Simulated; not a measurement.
```
MgB2
1.0
    3.04179     0.00000     0.00000
   -1.52089     2.66329     0.00000
    0.00000     0.00000     3.52483
Mg B
1 2
Direct
  0.00000   0.00000   0.00000
  0.33392   0.66783   0.50000
  0.66608   0.33217   0.50000
```

No spin polarisation.

The values are results of PBE (PAW; 420 eV plane waves; no spin-orbit coupling), not measurements. k-mesh 22×22×16 (Γ-centred); smearing 0.1 eV (Fermi–Dirac).

Estimate the stress (xx, yy, zz, yz, xz, xy; compression positive).

(4.7, 0.7, 0.4, 0.0, 0.0, 0.0) GPa.

Predict the band gap.

Zero.

The cells carry an imposed strain or load. No phonon test of stability was made. The final runs are not spin-polarised. The cell was made from MgB₂ (space group P6/mmm, No. 191) by this change: uniaxial strain ε_xx = −1.09 %.
